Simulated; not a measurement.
Computed with PBE (plane waves to 420 eV, PAW).

Host crystal: C54 TiSi2, a metal or without a clear band gap (PBE).

Planar average of the electrostatic potential across the slab, in eV from the Fermi level, for Cl on the 1x1 (001) surface of C54 TiSi2 (cut with top plane 2 Si + Ti), one in a 1x1 cell, started at the site 'top Ti':

| z (Å) | V (eV) |
|---|---|
| 5.10 | 3.68 |
| 5.38 | 3.68 |
| 5.67 | 3.68 |
| 5.95 | 3.68 |
| 6.23 | 3.67 |
| 6.52 | 3.66 |
| 6.80 | 3.63 |
| 7.08 | 3.57 |
| 7.37 | 3.46 |
| 7.65 | 3.22 |
| 7.93 | 2.75 |
| 8.22 | 1.80 |
| 8.50 | -0.10 |
| 8.78 | -3.99 |
| 9.07 | -10.22 |
| 9.35 | -14.98 |
| 9.63 | -15.70 |
| 9.92 | -12.06 |
| 10.20 | -6.02 |
| 10.48 | -2.03 |
| 10.77 | -2.33 |
| 11.05 | -6.81 |
| 11.33 | -12.74 |
| 11.62 | -15.88 |
| 11.90 | -14.47 |
| 12.18 | -9.18 |
| 12.47 | -3.35 |
| 12.75 | -1.32 |
| 13.03 | -3.35 |
| 13.32 | -9.16 |
| 13.60 | -14.47 |
| 13.88 | -15.93 |
| 14.17 | -12.83 |
| 14.45 | -6.89 |
| 14.73 | -2.36 |
| 15.02 | -1.96 |
| 15.30 | -5.86 |
| 15.58 | -11.97 |
| 15.87 | -15.58 |
| 16.15 | -14.77 |
| 16.43 | -10.22 |
| 16.72 | -4.43 |
| 17.00 | -0.16 |
| 17.28 | 2.16 |
| 17.57 | 2.68 |
| 17.85 | 1.33 |
| 18.13 | -0.15 |
| 18.42 | -0.46 |
| 18.70 | 0.71 |
| 18.98 | 2.92 |
| 19.27 | 4.72 |
| 19.55 | 5.37 |
| 19.83 | 5.62 |
| 20.12 | 5.71 |
| 20.40 | 5.74 |
| 20.68 | 5.75 |
| 20.97 | 5.76 |
| 21.25 | 5.76 |
| 21.53 | 5.76 |
| 21.82 | 5.76 |
| 22.10 | 5.76 |
| 22.38 | 5.76 |
| 22.67 | 5.76 |

Model: 13-atom slab, 6.4 Å thick at the start under the adsorbate (thin: gaps and levels are the slab's own), 8x8x1 mesh, Fermi-Dirac 0.1 eV, dipole correction, 6 atoms held, the rest relaxed; symmetry of the start imposed; no spin, no spin-orbit, no U, no dispersion correction. At the end it is bonded to Ti. In PBE it is, or lies within 0.03 eV of, the lowest of the starts that converged.

Question: The surface cell has an area of 19.88 Å². What dipole along the normal does the step between the two vacuum levels imply?

Answer: the top vacuum level lies 2.08 eV above the bottom one; p = −ε₀ A ΔV (ε₀ = 0.005526 e/(V·Å)) gives -0.23 e·Å a cell.
